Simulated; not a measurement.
# Te with two functionals, pressure −1 GPa

The reference is Te (space group P3_121, No. 152; a = 4.5209 Å, c = 5.9543 Å; made of chains).

(Cell as relaxed with PBE.)

Levels (PAW): PBE (420 eV, no spin-orbit coupling); r2SCAN (500 eV, no spin-orbit coupling).

Each level relaxes its own structure.

```tsv
base	PBE	r2SCAN
volume per atom	35.13 Å³	36.44 Å³
lattice parameter a	452.1 pm	462.4 pm
band gap	0.23 eV	0.55 eV
```

Modification: a negative pressure, −1 GPa.

```json
[
 {"quantity": "shortest interatomic distance", "PBE": "285.0 pm", "r2SCAN": "278.4 pm"},
 {"quantity": "band gap", "PBE": "0.50 eV", "r2SCAN": "1.04 eV"},
 {"quantity": "shift of the gap caused by the change", "PBE": "+0.27 eV", "r2SCAN": "+0.49 eV"}
]
```

PBE's shortest interatomic distance lies 6.6 pm above r2SCAN's (2.4 %); PBE's band gap lies 0.54 eV below r2SCAN's; PBE's shift of the gap caused by the change lies 0.22 eV below r2SCAN's. The two levels end in clearly different cell shapes (a soft spacing or a collapse), which may drive these differences. Neither level is exact; r2SCAN is the comparison here, not a measurement.

With Te present, leaving out spin-orbit coupling can change the band edges. Load acts through the strain it causes; cell and atoms are relaxed under it. Stability against distortions was not tested. No dispersion term is included, though the crystal is made of layers, chains or molecules, so its spacings can come out too wide. The zero or small gap of Te can change with the level of theory.
